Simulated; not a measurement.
Base system: Se (space group P3_121, No. 152; a = 4.535 Å, c = 5.041 Å; made of chains).

Level of theory: PBE/PAW, no SOC.

Before the change:

The gap between the host's bands comes out as 1.04 eV and the gap character is indirect, L → H.

Modification: electron doping at 1.0×10^22 cm⁻³ (0.898 per cell), with a uniform compensating background and a 300 K Fermi–Dirac width; the cell is held fixed and the atoms are relaxed.

Question: What happens to the gap between the host's bands, gap character and Fermi level from band edge?

Answer: The gap between the host's bands falls by 0.48 eV, from 1.04 eV to 0.56 eV; the gap character becomes indirect, L → A (base: indirect, L → H); the Fermi level relative to the doped band's edge (positive inside the band; to 0.05 eV) is +0.70 eV. The change in the gap includes the atoms' response: the Se–Se bonds in the chains lengthen from 2.40 to 2.55 Å.

Carriers are added with a uniform compensating background; total energy and stress of such cells depend on the potential's zero and are not compared; many-body gap narrowing is missing at this level. No phonon test of stability was made. No dispersion term is included, though the crystal is made of layers, chains or molecules, so its spacings can come out too wide.
